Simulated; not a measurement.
Base system: W in the bcc (W type) structure (space group Im-3m, No. 229; a = 3.1839 Å; relaxed with 0.1 eV smearing). Axes: x, y, z lie along the cube axes.

Method: PBE/PAW, no SOC, earlier PAW set.

Now apply this change: compressive biaxial strain of 2.27 % in the plane normal to [001], as in epitaxy on a mismatched substrate; the out-of-plane cell vector and the atoms relax.

Q: Estimate the effect on the ratio −ε⊥/ε∥.

A: The ratio −ε⊥/ε∥ amounts to 0.85.

No phonon test of stability was made. All final runs are without spin polarisation.
